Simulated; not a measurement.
**A computed series for NaI: response to strain**

Start from NaI in the rock salt structure (space group Fm-3m, No. 225; a = 6.528 Å). Axes: x, y, z lie along the cube axes.

Strains are applied to the cell and any free atomic positions relax.

Level of theory: Kohn–Sham DFT with the PBE functional, run with PAW and 420 eV plane waves, spin-orbit coupling left out.

Notes on the quantities. pressure: mean of the normal stresses, compression positive.

```csv
case,band gap,shortest interatomic distance,pressure
base,3.58 eV,3.264 Å,0.01 GPa
uniaxial strain ε_zz = −3.00 %,3.65 eV,3.166 Å,0.54 GPa
uniaxial strain ε_zz = −2.50 %,3.63 eV,3.182 Å,0.44 GPa
uniaxial strain ε_zz = −1.50 %,3.61 eV,3.215 Å,0.25 GPa
uniaxial strain ε_zz = −1.00 %,3.60 eV,3.231 Å,0.17 GPa
uniaxial strain ε_zz = −0.50 %,3.59 eV,3.248 Å,0.08 GPa
uniaxial strain ε_zz = +0.50 %,3.56 eV,3.264 Å,-0.07 GPa
uniaxial strain ε_zz = +1.50 %,3.53 eV,3.264 Å,-0.20 GPa
uniaxial strain ε_zz = +2.00 %,3.51 eV,3.264 Å,-0.27 GPa
uniaxial strain ε_zz = +3.00 %,3.48 eV,3.264 Å,-0.38 GPa
```

With I present, leaving out spin-orbit coupling can change the band edges. Whether these cells are dynamically stable was not tested.
